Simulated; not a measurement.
Consider Hf in the hcp (Mg type) structure (space group P6_3/mmc, No. 194; a = 3.204 Å, c = 5.073 Å; relaxed with 0.1 eV smearing). Axes: x lies along a and z along c of the hexagonal cell.

Level of theory: Kohn–Sham DFT with the PBE functional, run with PAW and 420 eV plane waves, without spin-orbit coupling.

Base values:

The shortest interatomic distance is 3.139 Å.

Perturbation: the cell is compressed by 2.00 % along x with no lateral relaxation, atoms relaxed at fixed cell.

What happens to the energy relative to the base, stress, largest internal atomic displacement and shortest interatomic distance?

The energy rises by 5.1 meV/atom; the stress (xx, yy, zz, yz, xz, xy; compression positive) is (3.7, 1.5, 1.4, 0.0, 0.0, 0.0) GPa; the largest internal atomic displacement is 0.015 Å; the shortest interatomic distance drops by 0.018 Å (3.139 Å → 3.121 Å).

The cells carry an imposed strain or load. Stability against distortions was not tested. All final runs are without spin polarisation.
